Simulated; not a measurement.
Start from Ni in the hcp (Mg type) structure (space group P6_3/mmc, No. 194; ferromagnetic; relaxed with 0.1 eV smearing).

```xyz
2
Lattice="2.4536 0.0000 0.0000 -1.2268 2.1249 0.0000 0.0000 0.0000 4.0436" Properties=species:S:1:pos:R:3 pbc="T T T"
Ni     0.0000     1.4166     1.0109
Ni     1.2268     0.7083     3.0327
```

Cartesian axes are those of the cell as printed.

Method: r2SCAN, spin-orbit coupling left out.

Strains are applied to the cell and any free atomic positions relax; under biaxial strain the out-of-plane vector relaxes too; under stress the whole cell relaxes.

One change was made to it. Results:

The magnetic state is still ferromagnetic; the shortest interatomic distance falls by 1.7 pm, from 245.4 pm to 243.7 pm.

Question: Which change produced these results?
A) isotropic strain −0.33 %
B) uniaxial strain ε_zz = +5.62 %
C) biaxial strain −1.67 %, plane normal [001], relaxed out of plane
D) uniaxial stress, 2 GPa compression along x

Answer: D, uniaxial stress, 2 GPa compression along x. For comparison, the shortest interatomic distance in the other runs: uniaxial strain ε_zz = +5.62 % gives 245.4 pm; isotropic strain −0.33 % gives 244.6 pm; biaxial strain −1.67 %, plane normal [001], relaxed out of plane gives 241.3 pm.

Other magnetic orders, which the real material may have, were not ruled out. Beyond what the load breaks, stability against distortions was not tested. This is not the structure that Ni has at room temperature and ambient pressure.
